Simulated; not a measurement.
Consider a periodic stack without vacuum, hcp Mg (0 0 1) on cubic KTaO3 (1 1 1) (film strained to the substrate, started from cuts of the bulks and a machine-learned relaxation; slabs K6O18Ta5 and Mg12, which can lie off the formulas): substrate slab K6O18Ta5, film Mg12, surface cells [[1, -1], [0, 1]] and [[1, -1], [1, 2]], film strained by +2.7 and +2.7 %, outermost planes KO/KO and Mg/Mg as cut, which need not be the usual terminations and can put a slab off its formula. Its start:

```xyz
41
Lattice="5.6916 0.0000 -0.0040 -2.8458 4.9291 0.0399 2.1167 1.4270 23.5209" Properties=species:S:1:pos:R:3 pbc="T T T"
K      2.9962     0.5878     1.1599
O      1.4629     3.1350     0.8690
O      0.0100     0.6567     0.8692
O     -1.6002     3.2621     0.5857
K      0.0328     2.2747     3.2656
Ta     2.8336     3.9564     2.0918
O     -1.3464     4.7113     3.2217
O      2.9249     2.2500     3.1984
O      1.4787     4.7200     3.2763
K      2.8658     3.9053     5.5888
Ta     2.8544     0.6362     4.4374
O      4.2986     1.4398     5.5720
O      0.0262     3.9003     5.5957
O      1.4500     1.4387     5.5468
K      2.8622     0.6056     7.9244
Ta     0.0074     2.2627     6.7738
O      1.4531     3.0596     7.9142
O      5.7249     0.5996     7.8914
O      4.3023     3.0600     7.9232
K      0.0186     2.2330    10.2908
Ta     2.8597     3.8865     9.0981
O     -1.4120     4.6894    10.2835
O      2.8668     2.2436    10.2624
O      1.4531     4.6908    10.2715
K      2.8518     3.8709    12.4704
Ta     0.0181     5.5122    11.4509
O      4.2171     1.3402    12.6929
O      0.0313     3.9464    12.7187
O      1.5315     1.3407    12.7017
Mg     3.3421     3.5009    15.5530
Mg     0.0328     5.4693    14.2744
Mg     5.7206     2.2034    13.6307
Mg     5.3769     3.3570    17.6530
Mg     2.3411     5.1791    17.7191
Mg     2.3106     1.6181    17.6072
Mg     3.2873     3.2976    20.0329
Mg     0.5058     4.9237    20.1163
Mg     6.1652     1.6804    20.4611
Mg     4.6485     4.1422    22.6331
Mg     2.0367     3.8080    23.3761
Mg     3.0629     1.4409    22.6427
```

The start was prepared with a machine-learned potential, and the result is one local minimum, with the in-plane cell held and forces under 0.04 eV/Å; the film can end far from its bulk form.

Method: PBE (plane waves to 420 eV, PAW). Spin–orbit coupling is left out; the runs are not spin-polarised; PBE gaps are too small against experiment. Its k-point mesh 5×5×1, Fermi–Dirac width 0.05 eV.

Task: Predict the relaxed interface.

Result: 
- interface area: 28.1 Å²
- period: 22.30 Å
- heights between the nearest atoms of the two slabs at the two interfaces: 0.82 and 0.50 Å
- K–Mg contacts across the interfaces within 1.22 times the sum of covalent radii: 15, mean 3.44 Å
- Mg–O contacts across the interfaces within 1.22 times the sum of covalent radii: 13, mean 2.04 Å
- Mg–Ta contacts across the interfaces within 1.22 times the sum of covalent radii: 3, mean 3.07 Å
